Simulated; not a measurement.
Base system: Ga$_{2}$S$_{3}$ (space group P-3m1, No. 164; a = 3.537 Å, c = 9.226 Å). Axes: x lies along a and z along c of the hexagonal cell.

Method: r2SCAN, PAW, cutoff 500 eV, no spin-orbit coupling.

One change was made to it. Results:

The mean in-plane stress (compression positive) comes out as +11.4 GPa; the smallest direct gap decreases by 0.10 eV, from 1.09 eV to 0.99 eV; the electron mass (principal values) goes from 0.15, 0.40, 0.87 mₑ to 0.15, 0.38, 0.94 mₑ; the band gap drops by 0.31 eV (0.71 eV → 0.40 eV).

Name the change that was made.
(A) biaxial strain −4.75 %, plane normal [001]
(B) uniaxial strain ε_xx = −0.77 %
(C) isotropic strain −0.92 %

A, biaxial strain −4.75 %, plane normal [001]. For comparison, the band gap in the other runs: uniaxial strain ε_xx = −0.77 % gives 0.67 eV; isotropic strain −0.92 % gives 0.65 eV.

Effective masses come from finite differences of ±0.01 Å⁻¹. One number stands for values within 4 % of each other. No symmetry-breaking start was tried, so stability is untested. The cell may lie outside the range where this phase exists. The base is a generated model structure; Ga2S3 need not exist in this form.
